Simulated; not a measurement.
We look at the energy of the reaction as written. Reaction: 8 GaAs (zinc blende) + 24 AlAs (zinc blende) → cell A. The sign is products less reactants.

Cell A: a cell of 64 sites of GaAs (zinc blende, F-43m) with composition Al24Ga8As32, with 0 sites empty, 24 held by another element and 0 atoms off the sites; spin state with PBE: run without spin, k-point mesh 3×3×3.
```xyz
64
Lattice="11.4921 0.0000 0.0000 0.0000 11.4921 0.0000 0.0000 0.0000 11.4921" Properties=species:S:1:pos:R:3 pbc="T T T"
Al    -0.0025    -0.0008    -0.0015
As     1.4394     1.4301     1.4303
Ga    -0.0012     2.8722     2.8717
As     1.4342     4.3097     4.3189
Al     2.8710    -0.0031     2.8725
As     4.3000     1.4355     4.3091
Al     2.8710     2.8708    -0.0023
As     4.3086     4.3088     1.4245
Al     0.0006    -0.0007     5.7472
As     1.4349     1.4358     7.1832
Al    -0.0013     2.8717     8.6184
As     1.4299     4.3043    10.0601
Al     2.8701     0.0030     8.6227
As     4.3087     1.4362    10.0562
Al     2.8713     2.8715     5.7473
As     4.3096     4.2997     7.1839
Al    -0.0007     5.7469    -0.0011
As     1.4301     7.1879     1.4311
Al    -0.0012     8.6203     2.8735
As     1.4344    10.0562     4.3098
Ga     2.8722     5.7446     2.8712
As     4.3042     7.1876     4.3141
Al     2.8699     8.6213    -0.0002
As     4.3046    10.0605     1.4297
Al    -0.0043     5.7474     5.7473
As     1.4298     7.1873     7.1795
Al    -0.0017     8.6204     8.6210
As     1.4345    10.0567    10.0556
Ga     2.8725     5.7464     8.6196
As     4.3085     7.1830    10.0663
Al     2.8689     8.6214     5.7477
As     4.2992    10.0574     7.1849
Al     5.7453     0.0007    -0.0015
As     7.1885     1.4321     1.4293
Ga     5.7466     2.8732     2.8728
As     7.1946     4.3089     4.3097
Al     8.6216     0.0018     2.8692
As    10.0514     1.4306     4.3150
Al     8.6207     2.8720    -0.0017
As    10.0505     4.3139     1.4303
Ga     5.7470    -0.0004     5.7464
As     7.1887     1.4402     7.1886
Al     5.7478     2.8716     8.6231
As     7.1856     4.3080    10.0564
Al     8.6212    -0.0009     8.6192
As    10.0559     1.4359    10.0555
Al     8.6214     2.8716     5.7483
As    10.0557     4.3088     7.1836
Al     5.7507     5.7455    -0.0012
As     7.1901     7.1801     1.4295
Ga     5.7474     8.6201     2.8717
As     7.1947    10.0570     4.3092
Al     8.6213     5.7490     2.8726
As    10.0558     7.1840     4.3095
Al     8.6220     8.6204    -0.0014
As    10.0564    10.0557     1.4349
Ga     5.7470     5.7456     5.7466
As     7.1949     7.1818     7.1842
Ga     5.7468     8.6191     8.6193
As     7.1891    10.0611    10.0608
Al     8.6220     5.7432     8.6227
As    10.0558     7.1832    10.0557
Al     8.6225     8.6197     5.7468
As    10.0562    10.0565     7.1832
```

Reference: GaAs (zinc blende, F-43m), 64 atoms in the cell, the relaxed perfect crystal repeated, atoms not moved again, k-point mesh 3×3×3 on the run's own vectors.

Reference: AlAs (zinc blende, F-43m), 2 atoms in the cell, k-point mesh 10×10×10 on the run's own vectors. Conventional cell: a = b = c = 5.727 Å, α = β = γ = 90.00°.

All numbers come from an electronic-structure code, plane waves with PAW, its PAW set soft_1, cutoff 420 eV, 500 eV for r2SCAN. The structures are at rest with PBE, within the held lattices; other levels are single points on them. Neutral cells; Fermi-Dirac smearing of at most 0.10 eV in the solids, energies taken to zero width. GaAs and AlAs have their own lattices relaxed with PBE, but cell A is held at that of GaAs, so its energy includes some strain. AlAs is also sampled on a denser k-point mesh than cell A, so mesh errors don't fully cancel and, summed over 24 formula units, can be a sizeable part of so small an energy: it isn't a clean energy of mixing. With r2SCAN all three solids can be strained, by unequal amounts that need not cancel, so the shift between the functionals isn't one of mixing alone. Larger cells are relaxed from a start prepared with the learned potential CHGNet, on a coarser mesh till forces fall under 0.03 eV/Å, which some starts already meet. A dispersion term (D3(BJ), or D4 for r2SCAN) was computed beside these levels and is taken off wherever the name lacks it. Space groups of crystals are read within 0.01 Å. Static lattices, no vibrational contributions. Cells are local rest points, mostly with their start's symmetry. Values are for these cell sizes.

Task: What value does PBE give?

Result: 0.15 eV, for 8 GaAs (zinc blende) + 24 AlAs (zinc blende) → cell A.

Task: How does the value move with the functional?

Result: 
| Method | value (eV) | less PBE |
|---|---|---|
| r2SCAN | 0.31 | 0.16 |

The levels shown span 0.16 eV, from PBE (0.15) to r2SCAN (0.31).
